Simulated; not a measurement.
**BaF2 with two functionals, 3 layers**

Start from BaF$_{2}$ in the fluorite structure (space group Fm-3m, No. 225; a = 6.2464 Å). Axes: x, y, z lie along the cube axes.

(Cell as relaxed with PBE.)

Levels (PAW): PBE (420 eV, spin-orbit coupling left out); PBEsol (420 eV, no SOC).

Each level relaxes its own structure.

```csv
base,PBE,PBEsol
volume per atom,20.31 Å³,19.27 Å³
lattice parameter a,6.246 Å,6.137 Å
band gap,6.73 eV,6.83 eV
```

Now apply this change: a free-standing slab of 3 layers (9 atoms, 3 a layer) is cut normal to [111], with 15 Å of vacuum and the in-plane cell held at bulk.

| quantity | PBE | PBEsol |
|---|---|---|
| shift of the gap caused by the change | -0.59 eV | -0.51 eV |
| smallest direct gap | 6.17 eV | 6.34 eV |
| excess energy per area of both faces (slab less bulk energy over the cell's area: twice a surface energy) | 0.55 J/m² | 0.61 J/m² |
| band gap | 6.14 eV | 6.31 eV |

PBE's shift of the gap caused by the change lies 0.08 eV below PBEsol's; PBE's smallest direct gap lies 0.17 eV below PBEsol's; PBE's excess energy per area of both faces lies 0.06 J/m² below PBEsol's; PBE's band gap lies 0.17 eV below PBEsol's. Neither level is exact; PBEsol is the comparison here, not a measurement.

The k-meshes are 9×9×9 for the bulk and 9×9×1 for the slab, so both sample the in-plane directions equally densely. Stability against distortions was not tested.
